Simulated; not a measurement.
# Os: response to strain

Start from Os in the hcp (Mg type) structure (space group P6_3/mmc, No. 194; relaxed with 0.1 eV smearing).

```
CELL_PARAMETERS angstrom
      2.75434     0.00000     0.00000
     -1.37717     2.38533     0.00000
      0.00000     0.00000     4.34752
ATOMIC_POSITIONS crystal
  Os 0.33333 0.66667 0.75000
  Os 0.66667 0.33333 0.25000
```

Cartesian axes are those of the cell as printed.

Strains are applied to the cell and any free atomic positions relax; under biaxial strain the out-of-plane vector relaxes too; under stress the whole cell relaxes.

Level of theory: PBE (PAW, scalar-relativistic without spin-orbit coupling), earlier PAW set.

Notes on the quantities. pressure: mean of the normal stresses, compression positive.

```json
[
 {"case": "base", "pressure": "0.0 GPa", "space group": "P6_3/mmc (No. 194)", "volume per atom": "14.28 Å³"},
 {"case": "biaxial strain −0.43 %, plane normal [001], relaxed out of plane", "pressure": "2.4 GPa", "space group": "P6_3/mmc (No. 194)", "volume per atom": "14.19 Å³"},
 {"case": "biaxial strain +0.43 %, plane normal [001], relaxed out of plane", "pressure": "-2.3 GPa", "space group": "P6_3/mmc (No. 194)", "volume per atom": "14.37 Å³"},
 {"case": "biaxial strain +2.97 %, plane normal [001], relaxed out of plane", "pressure": "-13.6 GPa", "space group": "P6_3/mmc (No. 194)", "volume per atom": "[?]"},
 {"case": "isotropic strain −1.52 %", "pressure": "20.4 GPa", "space group": "P6_3/mmc (No. 194)", "volume per atom": "13.64 Å³"},
 {"case": "uniaxial strain ε_yy = −1.02 %", "pressure": "4.1 GPa", "space group": "Cmcm (No. 63)", "volume per atom": "14.14 Å³"},
 {"case": "uniaxial strain ε_yy = +0.66 %", "pressure": "[?]", "space group": "Cmcm (No. 63)", "volume per atom": "14.38 Å³"},
 {"case": "uniaxial stress, 3 GPa compression along x", "pressure": "–", "space group": "Cmcm (No. 63)", "volume per atom": "14.24 Å³"},
 {"case": "tensor shear ε_xz = −3.95 %", "pressure": "2.4 GPa", "space group": "C2/c (No. 15)", "volume per atom": "14.26 Å³"},
 {"case": "uniaxial stress, 2 GPa compression along z", "pressure": "–", "space group": "P6_3/mmc (No. 194)", "volume per atom": "14.26 Å³"}
]
```

Q: Some entries are withheld; estimate them.

A: 
- biaxial strain +2.97 %, plane normal [001], relaxed out of plane, volume per atom: 14.90 Å³
- uniaxial strain ε_yy = +0.66 %, pressure: -2.5 GPa

Stability under load was not tested beyond the relaxation. All final runs are without spin polarisation.
